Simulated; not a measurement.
Worked example: self-consistent single point of Yb (Fm-3m, 1 atom in the cell) in the unnamed code

Method of the run: LDA (PW92), PAW files made with PBE (plane waves; the unnamed code).

Input:

Unnamed-code input:
```yaml
# Yb
crystal:
  lattice:
    - [0.00000000, 2.68375600, 2.68375600]
    - [2.68375600, 0.00000000, 2.68375600]
    - [2.68375600, 2.68375600, 0.00000000]
  atoms:
    - { symbol: Yb, position: [0.00000000, 0.00000000, 0.00000000] }
basis:
  ecutwfc: 420.0
kpoints:
  mp_grid: { grid: [7, 7, 7] }
hamiltonian:
  xc: lda
  pseudopotentials: { paw: { folder: ./paw }, kind: paw }
scf:
  occupations: { method: fermi_dirac, width: 0.1 }
output:
  forces: true
  eigenvalues: true
  stress: true
```

Output (repeated stretches shortened):

```
WARN dft: RAYON_NUM_THREADS=1 ignored (pool sized by the plan → 1); use --threads N
Pseudopotentials: kind: paw
Pseudopotential: Yb, paw, valence charge 24
Crystal: 1 atoms, lattice volume = 38.660 Å³
Basis set: ecut = 420 eV, 749 PW (Γ)
Bands: 16, of which v1, the nominal top of the filled ones, is band 12 counted from 1 (11 counted from 0)
Symmetry: 48 space group operations
Space group: Fm-3m (ITA 225), of the structure as read, at distance tolerance 3.4e-5 Å
k-points: 20 of 343
PAW frozen core: Yb, regenerated for the run's functional, and the local potential with it
Initial density: superposition of atomic densities (chi_scale 0.1, normalization cell)
Initial wavefunctions: pseudopotential atomic-orbital guess
Eigensolver: davidson
Functional: x = slater, c = lda
SCF iter   1: F=—  HF=-13560.942505 eV  |F-HF|=—  |Δ(HF+E_count)|=         —  Δρ=6.25e-2  dr2=1.06e0  ethr=3.10e-3  ⟨swp⟩=6.0  Hψ=1796  notcnv=0
all-band conjugate gradients solve this SCF's bands
preconditioner: auto → none
SCF iter   2: F=—  HF=-13561.325646 eV  |F-HF|=—  |Δ(HF+E_count)|=   3.83e-1  Δρ=2.17e-1  dr2=1.38e1  ethr=3.10e-3  ⟨swp⟩=4.2  Hψ=990  notcnv=0  recentre
SCF iter   3: F=—  HF=-13560.840617 eV  |F-HF|=—  |Δ(HF+E_count)|=   4.85e-1  Δρ=5.04e-2  dr2=6.96e-1  ethr=3.10e-3  ⟨swp⟩=3.9  Hψ=946  notcnv=0
SCF iter   4: F=—  HF=-13560.766524 eV  |F-HF|=—  |Δ(HF+E_count)|=   7.41e-2  Δρ=3.35e-2  dr2=3.05e-1  ethr=2.90e-3  ⟨swp⟩=1.4  Hψ=488  notcnv=0
SCF iter   5: F=—  HF=-13560.781438 eV  |F-HF|=—  |Δ(HF+E_count)|=   1.49e-2  Δρ=3.79e-2  dr2=3.91e-1  ethr=1.27e-3  ⟨swp⟩=1.2  Hψ=339  notcnv=0
SCF iter   6: F=—  HF=-13560.747323 eV  |F-HF|=—  |Δ(HF+E_count)|=   3.41e-2  Δρ=1.99e-2  dr2=1.09e-1  ethr=1.27e-3  ⟨swp⟩=2.2  Hψ=531  notcnv=0
SCF iter   7: F=—  HF=-13560.746468 eV  |F-HF|=—  |Δ(HF+E_count)|=   8.55e-4  Δρ=1.12e-2  dr2=3.38e-2  ethr=4.53e-4  ⟨swp⟩=1.2  Hψ=476  notcnv=0
SCF iter   8: F=—  HF=-13560.755384 eV  |F-HF|=—  |Δ(HF+E_count)|=   8.92e-3  Δρ=2.31e-2  dr2=1.52e-1  ethr=1.41e-4  ⟨swp⟩=2.0  Hψ=542  notcnv=0  recentre
SCF iter   9: F=—  HF=-13560.760779 eV  |F-HF|=—  |Δ(HF+E_count)|=   5.40e-3  Δρ=2.56e-2  dr2=1.84e-1  ethr=1.41e-4  ⟨swp⟩=1.0  Hψ=456  notcnv=0
SCF iter  10: F=—  HF=-13560.745342 eV  |F-HF|=—  |Δ(HF+E_count)|=   1.54e-2  Δρ=1.25e-2  dr2=4.07e-2  ethr=1.41e-4  ⟨swp⟩=2.0  Hψ=463  notcnv=0
SCF iter  11: F=—  HF=-13560.745160 eV  |F-HF|=—  |Δ(HF+E_count)|=   1.82e-4  Δρ=7.34e-3  dr2=1.56e-2  ethr=1.41e-4  ⟨swp⟩=1.1  Hψ=485  notcnv=0
SCF iter  12: F=—  HF=-13560.744032 eV  |F-HF|=—  |Δ(HF+E_count)|=   1.13e-3  Δρ=3.42e-3  dr2=1.54e-3  ethr=6.50e-5  ⟨swp⟩=1.1  Hψ=329  notcnv=0
SCF iter  13: F=—  HF=-13560.745670 eV  |F-HF|=—  |Δ(HF+E_count)|=   1.64e-3  Δρ=7.90e-3  dr2=1.81e-2  ethr=6.42e-6  ⟨swp⟩=2.1  Hψ=576  notcnv=0
SCF iter  14: F=—  HF=-13560.744304 eV  |F-HF|=—  |Δ(HF+E_count)|=   1.37e-3  Δρ=4.61e-4  dr2=5.71e-5  ethr=6.42e-6  ⟨swp⟩=2.0  Hψ=478  notcnv=0
SCF iter  15: F=—  HF=-13560.744313 eV  |F-HF|=—  |Δ(HF+E_count)|=   8.85e-6  Δρ=4.68e-4  dr2=5.61e-5  ethr=2.38e-7  ⟨swp⟩=2.2  Hψ=441  notcnv=0
SCF iter  16: F=—  HF=-13560.744307 eV  |F-HF|=—  |Δ(HF+E_count)|=   5.17e-6  Δρ=3.87e-5  dr2=5.11e-7  ethr=2.34e-7  ⟨swp⟩=1.0  Hψ=320  notcnv=0
SCF iter  17: F=-13560.744307 eV  HF=-13560.744307 eV  |F-HF|=2.14e-9  |Δ(HF+E_count)|=   3.61e-8  Δρ=6.80e-6  dr2=7.88e-9  ethr=4.17e-10  ⟨swp⟩=6.4  Hψ=2152  notcnv=0
SCF 1 converged in 17 iterations: F = -13560.744307 eV  dr2 = 7.88e-9
SCF converged after 17 iterations
Free energy (F): -13560.744307 eV
Harris-Foulkes:  -13560.744307 eV  (|F-HF|=2.14e-9)
Internal energy: -13560.660238 eV  (E = F + TS)
E sigma→0 (E₀):  -13560.702273 eV
Entropy (-TS):   -0.084069 eV (-84.069 meV/atom)
Fermi energy:    9.360816 eV
--- Per-component energies (eV) ---
  E_band       = -34.926193
  E_kinetic    = 340.180302
  E_local      = -6842.960406  (includes V_loc(G=0)·N_el)
  E_nonlocal   = 969.341580
  E_hartree    = 2961.185392
  E_xc         = -157.183537
  E_vxc        = -183.773682  (∫ρ·V_xc dr)
  E_paw        = -7291.005144  (= ΣΔE_a)
  E_vpaw       = -240.075578  (= ΣTr[D̂ρ^β])
  E_aug_tail   = 0.000009  (compensation charges beyond the density's cutoff)
  E_ewald      = -3542.399508
  E_core_change = 2.181074  (= ΣΔE_core)
  E_smearing   = -0.084069  (= −TS)
  E_closure    = 0.000000  (closes the sum)
  Σ components = -13560.744307   (vs F -13560.744307, Δ=0.00e0)
--- Forces (eV/Å), atoms counted from 1 ---
  atom   1  Yb     0.00000000    -0.00000000     0.00000000
  max |Σ_I F_I| component: 1.64e-30 eV/Å
--- Stress (GPa, compression-positive) ---
       -3.993181       0.000000      -0.000000
       -0.000000      -3.993181       0.000000
       -0.000000       0.000000      -3.993181
  P = ⅓ Tr σ = -3.9932 GPa (-39.932 kbar)
  The stress holds the Pulay correction. Without it, at fixed plane waves, as pw.x and ABINIT print it: P = -4.0546 GPa
--- Band table (eV; the first three rows and the last of 20) ---
  k-point 0: bands = ["-42.4380", "-14.6545", "-14.6545", "-14.6545", "4.2972", "8.7231", "8.8035", "8.8035", "8.8035", "8.8914", "8.8914", "8.8914", "12.0039", "12.0039", "12.0039", "13.9510"]
  k-point 1: bands = ["-42.4358", "-14.7066", "-14.6616", "-14.6616", "4.7325", "8.7286", "8.7970", "8.8129", "8.8129", "8.8709", "8.8709", "8.8920", "11.4867", "12.1904", "12.1904", "13.7641"]
  k-point 2: bands = ["-42.4308", "-14.8211", "-14.6775", "-14.6775", "5.8944", "8.7453", "8.7846", "8.8217", "8.8217", "8.8491", "8.8491", "8.8933", "10.5466", "12.1644", "12.1644", "14.1230"]
  k-point 19: bands = ["-42.4227", "-14.8420", "-14.8256", "-14.7425", "8.7432", "8.7801", "8.8078", "8.8146", "8.8161", "8.8436", "8.8547", "9.3162", "9.6414", "10.2151", "12.3250", "14.9313"]
```

The run converged in 17 iterations.

The starting cell comes from a database of computed structures (which also holds hypothetical and non-ambient phases and stackings), without a prior relaxation at this level. Its lattice was rescaled by a random factor within 2.5 % of one. Spin-orbit coupling is off. Spin polarisation is off. With a pressure of about -4 GPa the cell is away from its equilibrium volume at this level. The unnamed code's pressure includes its estimate of the finite-basis (Pulay) stress.
